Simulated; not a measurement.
By hand: surface energy of the Si(111) slab, the mean of its two faces

We look at the surface energy of the Si(111) slab, the mean of its two faces. Reaction: 4 Si (diamond) → cell A.

A: a slab of Si (diamond, Fd-3m) cut along (111), 4 atoms, hexagonal cell of 3.87 Å (13.0 Å²), symmetry P-3m1 within 0.02 Å, 3.8 Å thick under 16 Å of vacuum, in-plane vectors held at the crystal's; planes from bottom to top: Si × 4; all atoms within 0.5 Å of the crystal's sites, in a cell too small to show a reconstruction, which faces of such crystals often take at lower energy; spin state with PBE: run without spin. The slab is only two bilayers thick, so its two faces interact: the results belong to this thin slab and are not converged surface energies of Si(111).

The program with PAW potentials; structures come from PBE relaxations, nuclei static, no net charge. The program runs with its PAW set soft_1. Other levels take these structures. The lattices are those relaxed with PBE, so at other levels the solids can be strained, which adds to the spread. A dispersion term (D3(BJ), or D4 for r2SCAN) was computed beside these levels and is taken off wherever the name lacks it. Space groups of crystals are read within 0.01 Å.

Total energies of the cells in eV, at zero smearing width. They compare only within one column; the weights balance every element.

| cell | atoms | weight | PBE | RPBE |
|---|---|---|---|---|
| A: Si(111) slab | 4 | +1 | -2541.21066 | -2553.71046 |
| Si (diamond) | 2 | −2 | -1271.62209 | -1277.80599 |

PBE: (-2541.21066) − 2 × (-1271.62209) = 2.0335 eV; dividing by 2 × 12.955 Å² and converting at 16.022 J/m² per eV/Å² gives 1.26 J/m².

RPBE: (-2553.71046) − 2 × (-1277.80599) = 1.9015 eV; dividing by 2 × 12.955 Å² and converting at 16.022 J/m² per eV/Å² gives 1.18 J/m².
